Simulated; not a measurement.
System: InGaSbAs (model structure, Pmm2, No. 25, 4 atoms in the cell). Method: HSE06 (plane waves, PAW).

From the output:

```
WARN output.stress: scf.exx.energy_threshold = 1e-6 eV is looser than the 4e-8 eV advised for a stress under a hybrid functional (1e-8 eV for each atom of the …
Crystal: 4 atoms, lattice volume = 113.394 Å³
Basis set: ecut = 460 eV, 2525 PW (Γ), exchange–correlation on 64×60×90 points (8 copies of the dense FFT grid, shifted against one another)
Bands: 34, of which v1, the nominal top of the filled ones, is band 28 counted from 1 (27 counted from 0)
Symmetry: 4 space group operations
Space group: Pmm2 (ITA 25), of the structure as read, at distance tolerance 4.8e-5 Å
k-points: 48 of 144 (time reversal used)
SCF iter   1: F=—  HF=-20722.154886 eV  |F-HF|=—  |Δ(HF+E_count)|=         —  Δρ=2.04e-3  dr2=1.07e-2
SCF iter   2: F=—  HF=-20722.153671 eV  |F-HF|=—  |Δ(HF+E_count)|=   1.21e-3  Δρ=1.14e-3  dr2=3.81e-3
  ...
SCF 1 converged in 13 iterations: F = -20722.153016 eV  dr2 = 5.84e-11
Crystal: 4 atoms, lattice volume = 113.394 Å³
Initial density: handed on by an earlier stage of this run
Crystal: 4 atoms, lattice volume = 113.394 Å³
Crystal: 4 atoms, lattice volume = 113.394 Å³
SCF iter   2: F=—  HF=-20732.221624 eV  |F-HF|=—  |Δ(HF+E_count)|=  2.91e-11  Δρ=4.16e-7  dr2=2.50e-10
SCF iter   3: F=-20732.221624 eV  HF=-20732.221624 eV  |F-HF|=2.55e-11  |Δ(HF+E_count)|=  9.86e-10  Δρ=3.10e-7  dr2=7.70e-11
SCF 4 converged in 3 iterations: F = -20732.221624 eV  dr2 = 7.70e-11
Free energy (F): -20732.221624 eV
Internal energy: -20732.220886 eV  (E = F + TS)
E sigma→0 (E₀):  -20732.221255 eV
Fermi energy:    7.647351 eV
--- Forces (eV/Å), atoms counted from 1 ---
  atom   1  In    -0.00000000     0.00000000    -0.02613604
  atom   2  As    -0.00000000     0.00000000    -0.02930242
  atom   3  Ga     0.00000000     0.00000000     0.02364593
  atom   4  Sb     0.00000000     0.00000000     0.03179704
--- Stress (GPa, compression-positive) ---
        0.749183       0.000000       0.000000
        0.000000       0.718388       0.000000
        0.000000       0.000000       0.596830
  P = ⅓ Tr σ = 0.6881 GPa (6.881 kbar)
```

Task: Write an input file that could have produced this run (the log leaves some choices open).

Result: Several could match; the one computed here: 
Input:
```yaml
crystal:
  lattice:
    - [4.3183613632, 0.0, 0.0]
    - [0.0, 4.2835031239, 0.0]
    - [0.0, 0.0, 6.1301583451]
  atoms:
    - { symbol: In, position: [0.0, 0.0, 0.0174701101] }
    - { symbol: As, position: [0.5, 0.0, 0.2663831512] }
    - { symbol: Ga, position: [0.5, 0.5, 0.4835226563] }
    - { symbol: Sb, position: [0.0, 0.5, 0.7296540824] }
basis:
  ecutwfc: 460
  ecutrho_ratio: 4
  xc_grid: 2
kpoints:
  mp_grid: { grid: [6, 6, 4] }
hamiltonian:
  xc: hse06
  dispersion: none
  pseudopotentials: { kind: paw }
scf:
  occupations: { method: fermi_dirac, width: 0.05 }
  convergence: { dr2_threshold: 0.0000000004 }
output:
  forces: true
  stress: true
  eigenvalues: true
```

The PAW data were made under PBE.

Note: PBE has no gap here, and a hybrid on a coarse mesh can open a false one. Note: the relaxation could raise the start's symmetry but not lower it, so the cell can be a saddle point. Note: cell and atoms aren't relaxed at this level (largest force component 0.03 eV/Å, pressure 0.7 GPa).

It cost very roughly 16 core-minutes of CPU time.

A model structure was made by putting elements into a prototype or built by hand; it is no filed structure, need not be a known phase, and can be a saddle point held by its symmetry.

The program is a quantum-chemistry and plane-wave code.
